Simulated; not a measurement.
Rh: response to strain

The parent structure is Rh in the fcc (Cu type) structure (space group Fm-3m, No. 225; a = 3.8322 Å; relaxed with 0.1 eV smearing). Axes: x, y, z lie along the cube axes.

Strains are applied to the cell and any free atomic positions relax; under biaxial strain the out-of-plane vector relaxes too.

Level of theory: DFT with PBE, PAW potentials and a 420 eV plane-wave cutoff, no spin-orbit coupling, earlier PAW set.

Candidates:
(a) biaxial strain +1.29 %, plane normal [001], relaxed out of plane
(b) tensor shear ε_xz = +1.97 %
(c) uniaxial strain ε_zz = −1.27 %

Notes on the quantities. energy relative to the base: free energy F.

Q: Order them by energy relative to the base, highest first.

A: (b) tensor shear ε_xz = +1.97 % (+12 meV/atom), (a) biaxial strain +1.29 %, plane normal [001], relaxed out of plane (+5.9 meV/atom), (c) uniaxial strain ε_zz = −1.27 % (+2.9 meV/atom)

Whether these cells are dynamically stable was not tested. All final runs are without spin polarisation.
